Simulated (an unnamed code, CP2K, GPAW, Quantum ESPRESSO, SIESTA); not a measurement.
# One structure in several programs: SrAs₂Ru₂ (P1, 5 atoms in the cell)

Self-consistent single point, at a second geometry (atoms moved at random). First geometry:

```yaml
crystal:
  lattice:
    - [-2.08740, 2.08740, 5.70048]
    - [2.08740, -2.08740, 5.70048]
    - [2.08740, 2.08740, -5.70048]
  atoms:
    - { symbol: Sr, position: [0.00000, 0.00000, 0.00000] }
    - { symbol: As, position: [0.64322, 0.64322, 0.00000] }
    - { symbol: As, position: [0.35678, 0.35678, 0.00000] }
    - { symbol: Ru, position: [0.25000, 0.75000, 0.50000] }
    - { symbol: Ru, position: [0.75000, 0.25000, 0.50000] }
```

Second geometry:
```yaml
crystal:
  lattice:
    - [-2.08740, 2.08740, 5.70048]
    - [2.08740, -2.08740, 5.70048]
    - [2.08740, 2.08740, -5.70048]
  atoms:
    - { symbol: Sr, position: [0.01283, 0.98857, 0.99989] }
    - { symbol: As, position: [0.64192, 0.63509, 0.98703] }
    - { symbol: As, position: [0.34885, 0.36807, 0.01060] }
    - { symbol: Ru, position: [0.24690, 0.75622, 0.50746] }
    - { symbol: Ru, position: [0.74950, 0.25205, 0.49502] }
```

Shared settings, as the unnamed code writes them: kpoints.mp_grid.grid = 6 6 6; scf.occupations.method = gaussian; scf.occupations.width = 0.05 eV. Potentials and cutoffs stand in the table.

| code | model | ΔF from the first geometry (meV/atom) | pressure (GPa) | largest force (eV/Å) | cutoff |
|---|---|---|---|---|---|
| SIESTA | LDA PW92, numerical atomic orbitals DZP, PseudoDojo LDA standard norm-conserving potentials (rewritten from UPF to PSML) | 23.6 | 3.03 | 1.614 | grid 350 Ry |
| Quantum ESPRESSO | LDA (PZ), GBRV 1.5 ultrasoft (LDA) pseudopotentials | 10.5 | -3.30 | 0.734 | 40 Ry |
| GPAW | LDA (Perdew-Wang 92), GPAW PAW datasets LDA (gpaw-data 1.0.1) | 9.3 | -3.83 | 0.655 | 550 eV |
| CP2K | LDA (Pade form), GPW, DZVP-MOLOPT-SR-GTH basis, GTH-PADE potentials (GTH_POTENTIALS) | 9.9 | -5.81 | 0.706 | grid 500 Ry |
| unnamed code | LDA (PW92), PAW files made with PBE | 8.7 | -4.20 | 0.616 | default |

Size of the force on each atom (eV/Å): Sizes of forces hide their directions.

```tsv
code	Sr1	As2	As3	Ru4	Ru5
SIESTA	0.312	1.270	1.614	0.255	0.542
Quantum ESPRESSO	0.152	0.513	0.734	0.209	0.458
GPAW	0.155	0.457	0.655	0.208	0.451
CP2K	0.133	0.502	0.706	0.234	0.473
unnamed code	0.150	0.436	0.616	0.209	0.448
```

On the unnamed code's run: spin polarisation is off.

The spread over the programs that give each value: ΔF from the first geometry within 14.9 meV/atom; pressure within 8.84 GPa; largest force within 0.998 eV/Å.

SIESTA and CP2K use small atom-centred bases, whose incompleteness enters pressures, forces and empty levels differently from a plane-wave cutoff. The unnamed code's pressure is given at a fixed set of plane waves, as the other plane-wave codes print theirs; with its correction for the finite basis it is -4.10 GPa. The same LDA comes in different parametrisations, which differ slightly. In the pressure, SIESTA (by 6.86) and CP2K (by 1.98) lie more than 1 GPa from the median of the plane-wave programs. In the force vectors, SIESTA (by 1.009) and Quantum ESPRESSO (by 0.095) lie more than 0.08 eV/Å from the median of the plane-wave programs. SIESTA's ΔF and largest force are more than twice those of every other program here, GPAW and the unnamed code with the same PW92 form among them. That is a numerical error of this SIESTA setup (basis, grid or potentials), not an uncertainty of LDA, and it sets most of the spread in ΔF and in the largest force.

The starting cell comes from a database of computed structures (which also holds hypothetical and non-ambient phases and stackings), without a prior relaxation at this level. For this run, on top of that: atoms moved at random.

Left out of this page: FLEUR (with a known weakness of the program).

Keys are those of the unnamed code.
